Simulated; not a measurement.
Nb: strain along the normal

Nb (bcc, Im-3m, 18.157 Å³/atom at rest) under an equal strain ε in the (001) plane with the normal axis free, as in a coherent film. PBE in a plane-wave DFT program (PAW, default set), 420 eV, 28×28×28 Γ-centred mesh, Fermi-Dirac smearing 0.10 eV; ions are relaxed within the symmetry of each cell.

Here s stands for strain and y for normal strain.

| strain (%) | normal strain (%) |
|---|---|
| -1.50 | 1.62 |
| -1.00 | 1.08 |
| -0.50 | 0.54 |
| 0.00 | 0.00 |
| 0.50 | -0.54 |
| 1.00 | -1.10 |
| 1.50 | -1.67 |
| 3.00 | ? |

Using a straight line, estimate the missing y at s = 3.00 from the other rows, showing the fit.

Means: s 0, y -0.010. About the means, the sum of products is -7.6550 and the sum of squares of s is 7.0000; the slope is their ratio. Least squares gives y = -0.010 - 1.0936·s. Residuals (row less fit): -0.010, -0.004, 0.003, 0.010, 0.017, 0.004, -0.020; standard error 0.013 (degrees of freedom: 5). The slope, -1.09 ± 0.01, is the elastic response of the normal axis, −2C12/C11 for this plane. At the withheld row, y = -0.010 - 1.0936 × 3.0 = -3.291%. The calculation gives -3.38%, 0.089% below the prediction (1.8 % of the range of y in the table). The row lies outside the fitted rows, so this is an extrapolation. From the scatter of the fitted rows alone, a prediction at this place has a standard error of 0.021%, so the miss is 4.2 times that.

One order more doesn't follow all runs of the series either: the slope changes along it. In a metal these values are sensitive to mesh and smearing; energies are taken to zero smearing, stresses follow the free energy. Rows are the converged runs of the series near zero and its far end; series whose fitted rows scatter by over a few per cent of the range, as at a crossing or softening among them, aren't shown in this form. Most that stay on the fit to the last digits aren't either.
